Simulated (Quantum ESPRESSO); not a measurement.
Quick settings and what they miss: Hf2Al3Ag (R-3m, 6 atoms in the cell)

Self-consistent single point.

```
Hf2Al3Ag
1.0
    2.69861     1.55804     4.30985
   -2.69861     1.55804     4.30985
    0.00000    -3.11608     4.30985
Hf Al Ag
2 3 1
Cartesian
  0.00000   0.00000   8.06084
  0.00000   0.00000   4.86872
 -1.34930   0.77902   2.15493
  0.00000  -1.55804   2.15493
  1.34930   0.77902   2.15493
  0.00000   0.00000   0.00000
```

Method of the run: PBEsol, PseudoDojo standard norm-conserving (PBESOL) pseudopotentials (plane waves; Quantum ESPRESSO).

Base settings: ecutwfc = 85 Ry; occupations = smearing; smearing = marzari-vanderbilt; degauss = 0.0036749 Ry; potentials = {Hf: Hf.upf, Al: Al.upf, Ag: Ag.upf}; K_POINTS = automatic 6 6 6 0 0 0; conv_thr = 1e-10 Ry.

Tight run (finer mesh or higher cutoff; not a proven limit): ecutwfc: 85 Ry → 119 Ry; conv_thr: 1e-10 Ry → 7.3e-11 Ry; K_POINTS: automatic 6 6 6 0 0 0 → automatic 9 9 9 0 0 0. It gave Fermi level (on the code's own zero) 12.09 eV; pressure -6.38 GPa; largest force (vector length) 0.007 eV/Å.

Quick runs, as changes from the base:
- A: the base itself
- B: ecutwfc: 85 Ry → 68 Ry
- C: ecutwfc: 85 Ry → 51 Ry; smearing: marzari-vanderbilt → fermi-dirac; degauss: 0.0036749 Ry → 0.0099958 Ry; K_POINTS: automatic 6 6 6 0 0 0 → automatic 1 1 1 1 1 1
- D: ecutwfc: 85 Ry → 51 Ry; K_POINTS: automatic 6 6 6 0 0 0 → automatic 3 3 3 0 0 0
- E: smearing: marzari-vanderbilt → methfessel-paxton; degauss: 0.0036749 Ry → 0.019992 Ry; K_POINTS: automatic 6 6 6 0 0 0 → automatic 4 4 4 0 0 0
- F: ecutwfc: 85 Ry → 59 Ry; K_POINTS: automatic 6 6 6 0 0 0 → automatic 4 4 4 1 1 1

Energies are extrapolated to zero smearing width, which holds to low order in the width alone (under cold and Methfessel-Paxton smearing the free energy itself is taken).

Dashes: time of C, D, under 30 s.

The count of work is k-points × plane waves × bands × iterations; it is no time. Core times come from one kind of shared machine and are given to one figure; runs under 30 s give none.

The starting cell comes from a database of computed structures (which also holds hypothetical and non-ambient phases and stackings), without a prior relaxation at this level. Its lattice was rescaled by a random factor within 2.5 % of one. In the base run, with a pressure of about -6 GPa the cell is away from its equilibrium volume at this level.

| run | energy less tight (meV/atom) | pressure less tight (GPa) | largest miss in a force vector (eV/Å) | count of work / tight | core time / tight (rough) |
|---|---|---|---|---|---|
| A | 0.2 | -0.02 | 0.059 | 0.23 | 0.2 |
| B | 11.7 | -1.08 | 0.059 | 0.15 | 0.1 |
| C | 125.7 | -11.53 | 4.446 | 0.0035 | – |
| D | 329.1 | -14.83 | 0.003 | 0.020 | – |
| E | -3.5 | 0.05 | 0.078 | 0.092 | 0.08 |
| F | 68.3 | -4.86 | 0.044 | 0.041 | 0.04 |

Among the runs at the tight run's level, the energy misses run from 0.2 to 329.1 meV/atom.
